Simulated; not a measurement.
Step 2 of the relaxation of Ge on the Si site in ordered Si7Ge alloy, charge 0: positions (Å) and forces (eV/Å). The numbers are results of PBE, PAW (plane waves to 420 eV), not measurements. 2×2×2 shifted k-points, no spin polarisation. The relaxation began from host sites, with small random moves.

```
64
Lattice="11.0023 0.0000 0.0000 0.0000 11.0023 0.0000 0.0000 0.0000 11.0023" Properties=species:S:1:pos:R:3:forces:R:3 pbc="T T T"
Ge    -0.0202    -0.0254    -0.0161    0.0056    0.0186   -0.0908
Si    -0.0117     2.7756     2.7550   -0.1230    0.0780    0.2615
Ge     1.3879     1.4151     1.3804    0.1105   -0.2982    0.0758
Si     1.4014     4.1225     4.1131   -0.1291   -0.1204    0.0427
Si     2.7753    -0.0146     2.7726   -0.0996   -0.0203   -0.0979
Si     2.7750     2.7642    -0.0250    0.0736    0.2255   -0.0476
Si     4.1139     1.3921     4.1090    0.0216   -0.0231    0.1663
Si     4.1213     4.1122     1.3983   -0.1154   -0.0167   -0.0127
Ge     0.0020    -0.0078     5.5034    0.0263    0.0205   -0.0486
Si     0.0083     2.7515     8.2483   -0.0635   -0.1073    0.0091
Si     1.3935     1.3848     6.8877   -0.0021    0.0517    0.0293
Si     1.3979     4.1177     9.5919    0.0043   -0.0632    0.1410
Si     2.7530     0.0005     8.2491   -0.0122   -0.0029    0.0772
Si     2.7529     2.7529     5.5064    0.0205   -0.0255   -0.0509
Si     4.1221     1.3901     9.6103   -0.0214   -0.0047   -0.1113
Si     4.1128     4.1097     6.8998    0.0375   -0.0290   -0.0319
Ge     0.0050     5.5028    -0.0097    0.0113   -0.0386    0.0486
Si     0.0079     8.2599     2.7552   -0.0558   -0.1356   -0.0333
Si     1.3893     6.8933     1.3891    0.0276   -0.0057    0.0377
Si     1.3970     9.5986     4.1145    0.0617    0.1022    0.0435
Si     2.7485     5.5035     2.7607    0.1106    0.0681   -0.1498
Si     2.7452     8.2526    -0.0060    0.1376   -0.0459    0.1387
Si     4.1144     6.8979     4.1136    0.0007   -0.0417   -0.0328
Si     4.1203     9.6121     1.3884   -0.0762   -0.0835    0.0241
Ge     0.0003     5.5037     5.5009    0.0474   -0.0058    0.0253
Si     0.0021     8.2457     8.2527    0.0302   -0.0139   -0.0098
Si     1.3949     6.8922     6.8911   -0.0274   -0.0403    0.0303
Si     1.3955     9.5965     9.6092   -0.0564    0.1410   -0.0816
Si     2.7538     5.5003     8.2495    0.0182    0.0991   -0.0527
Si     2.7543     8.2453     5.5066    0.0016    0.0518   -0.0012
Si     4.1105     6.8901     9.6123   -0.0032   -0.0043    0.0115
Si     4.1088     9.6174     6.8894    0.0522   -0.0528    0.0088
Ge     5.5018    -0.0051    -0.0070    0.0793    0.0182    0.0539
Si     5.5000     2.7442     2.7584    0.1178    0.0300   -0.0903
Si     6.8959     1.3834     1.3899   -0.0173    0.0705    0.0091
Si     6.8925     4.1092     4.1180   -0.0143   -0.0085   -0.0532
Si     8.2609     0.0042     2.7553   -0.0899   -0.0297    0.0171
Si     8.2598     2.7482    -0.0018   -0.0684   -0.0311    0.0438
Si     9.6105     1.3903     4.1186    0.0970    0.0834   -0.0713
Si     9.6101     4.1154     1.3834   -0.0307    0.0671    0.0578
Ge     5.5120    -0.0008     5.5010   -0.0403    0.0228   -0.0249
Si     5.5136     2.7525     8.2553   -0.0199   -0.0128   -0.0209
Si     6.8970     1.3918     6.8925    0.0272    0.0047    0.0011
Si     6.9052     4.1118     9.6129   -0.0457   -0.0008    0.0017
Si     8.2552     0.0003     8.2531   -0.0939   -0.0332   -0.0543
Si     8.2564     2.7536     5.5012   -0.0474   -0.0583    0.0426
Si     9.6027     1.3856     9.6041    0.1422    0.0646    0.0148
Si     9.6180     4.1031     6.8888   -0.0080    0.0751    0.0338
Ge     5.5018     5.4955     0.0022    0.0726    0.0640   -0.0090
Si     5.5079     8.2507     2.7506    0.0141    0.0010   -0.0231
Si     6.8969     6.8886     1.3921   -0.0297    0.0068   -0.0088
Si     6.9032     9.6045     4.1132   -0.0110    0.0491   -0.0231
Si     8.2498     5.5017     2.7580    0.0448   -0.0001   -0.0570
Si     8.2537     8.2500     0.0004    0.0266    0.0262    0.0983
Si     9.6152     6.8958     4.1153   -0.0147    0.0150   -0.0497
Si     9.6143     9.6135     1.4058   -0.0769   -0.0940   -0.1139
Ge     5.5014     5.5026     5.5049   -0.0009   -0.0094    0.0066
Si     5.4976     8.2505     8.2508    0.0031    0.0133   -0.0075
Si     6.8929     6.8916     6.8967    0.0273    0.0073   -0.0094
Si     6.8942     9.6046     9.6090    0.0126    0.0227   -0.0154
Si     8.2603     5.5008     8.2498   -0.0168   -0.0163   -0.0138
Si     8.2594     8.2528     5.5111   -0.0154   -0.0210   -0.0014
Si     9.6121     6.8915     9.6129    0.0019    0.0232   -0.0332
Si     9.6190     9.6127     6.9016   -0.0387   -0.0269   -0.0192
```

The cell's energy here lies 0.025 eV above the relaxed end, reached after 4 steps.
